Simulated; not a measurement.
Consider a 40-atom cell of (Ga,In)2O3 started in the corundum structure, site fractions Ga 0.750, In 0.250, short-range order 0.00 in the first shell of the mixed sites (0 is random, a negative value favours unlike neighbours), space group P1 at the end. Its start:

```yaml
crystal:
  lattice:
    - [-0.00092, -5.99614, -4.62958]
    - [-5.18841, 2.99729, -4.62959]
    - [5.20264, 3.00657, -4.63952]
  atoms:
    - { symbol: Ga, position: [0.35978, 0.35797, 0.84134] }
    - { symbol: In, position: [0.35793, 0.85380, 0.36498] }
    - { symbol: Ga, position: [0.84788, 0.35932, 0.36880] }
    - { symbol: Ga, position: [0.85695, 0.85626, 0.84882] }
    - { symbol: Ga, position: [0.64925, 0.64240, 0.13656] }
    - { symbol: Ga, position: [0.64646, 0.14057, 0.64512] }
    - { symbol: Ga, position: [0.13993, 0.64116, 0.64912] }
    - { symbol: In, position: [0.13172, 0.14215, 0.13550] }
    - { symbol: Ga, position: [0.13639, 0.14701, 0.64515] }
    - { symbol: In, position: [0.13852, 0.63287, 0.13441] }
    - { symbol: In, position: [0.63802, 0.14295, 0.13622] }
    - { symbol: Ga, position: [0.64760, 0.64158, 0.65000] }
    - { symbol: Ga, position: [0.84947, 0.84963, 0.36671] }
    - { symbol: Ga, position: [0.85393, 0.36098, 0.84697] }
    - { symbol: Ga, position: [0.36510, 0.85708, 0.84697] }
    - { symbol: Ga, position: [0.35647, 0.35751, 0.36818] }
    - { symbol: O, position: [0.74652, 0.89948, 0.60176] }
    - { symbol: O, position: [0.76319, 0.40857, 0.09481] }
    - { symbol: O, position: [0.26627, 0.89422, 0.08378] }
    - { symbol: O, position: [0.25196, 0.40722, 0.59836] }
    - { symbol: O, position: [0.25326, 0.11423, 0.41431] }
    - { symbol: O, position: [0.25462, 0.59394, 0.88126] }
    - { symbol: O, position: [0.76011, 0.09782, 0.88270] }
    - { symbol: O, position: [0.75144, 0.59761, 0.40897] }
    - { symbol: O, position: [0.88958, 0.09121, 0.27203] }
    - { symbol: O, position: [0.90062, 0.60161, 0.74961] }
    - { symbol: O, position: [0.40608, 0.10215, 0.75164] }
    - { symbol: O, position: [0.41279, 0.58393, 0.25167] }
    - { symbol: O, position: [0.10056, 0.90341, 0.74779] }
    - { symbol: O, position: [0.08641, 0.39334, 0.27196] }
    - { symbol: O, position: [0.61278, 0.88225, 0.25154] }
    - { symbol: O, position: [0.60354, 0.40246, 0.75303] }
    - { symbol: O, position: [0.08864, 0.74976, 0.41356] }
    - { symbol: O, position: [0.09261, 0.26085, 0.87900] }
    - { symbol: O, position: [0.60117, 0.74976, 0.90116] }
    - { symbol: O, position: [0.59628, 0.25532, 0.41231] }
    - { symbol: O, position: [0.89849, 0.25289, 0.59860] }
    - { symbol: O, position: [0.88976, 0.76121, 0.09058] }
    - { symbol: O, position: [0.38730, 0.26942, 0.08832] }
    - { symbol: O, position: [0.41063, 0.74410, 0.61638] }
```

The mixing enthalpy is taken against the end members in the corundum type (which need not be the stable form of Ga2O3 and In2O3), relaxed in the same cell and mesh.

Methods: PBE (plane waves to 420 eV, PAW); PBE with spin-orbit coupling (plane waves to 420 eV, PAW). Geometries and values that name no level are of the first. Values not marked SOC have no spin–orbit coupling; PBE gaps are too small against experiment. Its k-point mesh 3×3×3, Fermi–Dirac width 0.01 eV.

```tsv
end member	weight	volume per atom (Å³)
Ga2O3	0.750	10.06
In2O3	0.250	13.24
```

Problem. Predict the alloy's volume, bond lengths, mixing enthalpy and gap.

Solution. volume per atom: 10.85 Å³
Ga–O bonds: 2.051 Å on average, from 1.932 to 2.271 (72)
In–O bonds: 2.183 Å on average, from 2.079 to 2.347 (24)
mixing enthalpy per site of the mixed sublattice: 78 meV
departure of the mean lattice parameter from Vegard's line: under 0.15 %
PBE gap on the k-point mesh: 1.76 eV
PBE+SOC gap on the same mesh: 1.76 eV
